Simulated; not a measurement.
Checking a run of the unnamed code on the (100) slab of CdSe (cut from a parent of space group no. 186; 16 atoms in the cell). The aim is a self-consistent single point with DFT, PBE, plane waves, PAW files.

Cell that was meant: a = 4.4286 Å, b = 14.4981 Å, c = 16.2976 Å, α = 90.00°, β = 90.00°, γ = 90.00°.

Part of the input:

Unnamed-code input:
```yaml
  lattice:
    - [4.428593, 0.000000, 0.000000]
    - [0.000000, 14.498078, 0.000000]
    - [0.000000, 0.000000, 9.797588]
  atoms:
    - { symbol: Cd, position: [0.750000, 0.000000, 0.307167] }
    - { symbol: Cd, position: [0.750000, 0.500000, 0.307167] }
    - { symbol: Cd, position: [0.250000, 0.750180, 0.178615] }
    - { symbol: Cd, position: [0.250000, 0.250180, 0.435718] }
    - { symbol: Cd, position: [0.250000, 0.000000, 0.692833] }
    - { symbol: Cd, position: [0.250000, 0.500000, 0.692833] }
    - { symbol: Cd, position: [0.750000, 0.750180, 0.564282] }
    - { symbol: Cd, position: [0.750000, 0.250180, 0.821385] }
    - { symbol: Se, position: [0.750000, 0.812160, 0.307167] }
    - { symbol: Se, position: [0.750000, 0.312160, 0.307167] }
    - { symbol: Se, position: [0.250000, 0.563290, 0.178615] }
    - { symbol: Se, position: [0.250000, 0.063290, 0.435718] }
    - { symbol: Se, position: [0.250000, 0.812160, 0.692833] }
    - { symbol: Se, position: [0.250000, 0.312160, 0.692833] }
    - { symbol: Se, position: [0.750000, 0.563290, 0.564282] }
    - { symbol: Se, position: [0.750000, 0.063290, 0.821385] }
basis:
  ecutwfc: 420.0 eV
kpoints:
```

The program printed (abridged):

```
WARN dft: RAYON_NUM_THREADS=1 ignored (pool sized by the plan → 1); use --threads N
Pseudopotentials: kind: paw
   [... lines left out ...]
Symmetry: 4 space group operations
Space group: Pmn21 (ITA 31), of the structure as read, at distance tolerance 8.6e-5 Å
k-points: 6 of 10
Initial density: superposition of atomic densities (chi_scale 0.1, normalization cell, long waves kept (reshape's long-wave potential 0.12 eV rms))
Initial wavefunctions: pseudopotential atomic-orbital guess
Eigensolver: davidson
Functional: x = pbe(κ = 0.804, μ = 0.2195149727645171), c = pbe(β = 0.06672455060314922)
SCF iter   1: F=—  HF=-109800.058966 eV  |F-HF|=—  |Δ(HF+E_count)|=         —  Δρ=4.43e-2  dr2=1.31e1  ethr=3.10e-3  ⟨swp⟩=6.0  Hψ=3613  notcnv=0  defer=30
all-band conjugate gradients solve this SCF's bands
preconditioner: auto → LDOS
SCF iter   2: F=—  HF=-109803.511593 eV  |F-HF|=—  |Δ(HF+E_count)|=    3.45e0  Δρ=5.56e-2  dr2=2.26e1  ethr=3.10e-3  ⟨swp⟩=4.0  Hψ=2310  notcnv=0  defer=104
   [... lines left out ...]
SCF iter   9: F=—  HF=-109795.194937 eV  |F-HF|=—  |Δ(HF+E_count)|=   6.70e-6  Δρ=1.09e-5  dr2=1.02e-6  ethr=1.00e-9  ⟨swp⟩=2.0  Hψ=1673  notcnv=0  defer=113
SCF iter  10: F=—  HF=-109795.194938 eV  |F-HF|=—  |Δ(HF+E_count)|=   4.70e-7  Δρ=3.74e-6  dr2=2.03e-7  ethr=3.54e-10  ⟨swp⟩=2.3  Hψ=1736  notcnv=0  defer=113
SCF iter  11: F=-109795.194938 eV  HF=-109795.194938 eV  |F-HF|=3.61e-8  |Δ(HF+E_count)|=   2.83e-7  Δρ=1.43e-6  dr2=2.72e-8  ethr=3.47e-11  ⟨swp⟩=11.2  Hψ=5021  notcnv=0
SCF 1 converged in 11 iterations: F = -109795.194938 eV  dr2 = 2.72e-8
Free energy (F): -109795.194938 eV
Internal energy: -109795.164022 eV  (E = F + TS)
E sigma→0 (E₀):  -109795.179480 eV
Entropy (-TS):   -0.030916 eV (-1.932 meV/atom)
Fermi energy:    4.131045 eV
--- Forces (eV/Å), atoms counted from 1 ---
  atom   1  Cd    -0.00000000    -0.17142269     0.81489465
  atom   2  Cd    -0.00000000    -0.30037147    -0.42614304
  atom   3  Cd    -0.00000000    -0.87719894     0.68036457
  atom   4  Cd     0.00000000     0.30962650    -0.74277058
  atom   5  Cd    -0.00000000    -0.30037147     0.42614304
  atom   6  Cd    -0.00000000    -0.17142269    -0.81489465
  atom   7  Cd     0.00000000     0.30962650     0.74277058
   [... lines left out ...]
  atom  16  Se     0.00000000     0.39216376     0.20038154
--- Stress (GPa, compression-positive) ---
       -1.724075      -0.000000      -0.000000
       -0.000000      -2.251248      -0.000000
       -0.000000      -0.000000      -0.542270
  P = ⅓ Tr σ = -1.5059 GPa (-15.059 kbar)
  The stress holds the Pulay correction. Without it, at fixed plane waves, as pw.x and ABINIT print it: P = -1.5227 GPa
```

Task: Is this run sound? If not, what is wrong?

Result: The run is not sound. The fault is too little vacuum between periodic images. Layers that are a few Å apart interact, so the cell no longer models an isolated surface or sheet. To fix it, widen the vacuum. The run converged in 11 iterations without an error; against the sound input the free energy goes down by 20.8 meV/atom, the largest force goes from 1.325 to 1.236 eV/Å and the gap on the mesh goes from 0.602 to 0.436 eV.

On the sound input: the starting cell was generated: these elements placed on a structure prototype, without a prior relaxation; it need not be a known phase or ordering of this composition. The slab is cut from that crystal, and its faces are unrelaxed. Its lattice was rescaled in the plane by a random factor within 2.5 % of one. Spin polarisation is off, though cut faces can carry moments; a gap of a slab can lie between surface states. Forces in this geometry exceed 1 eV/Å.
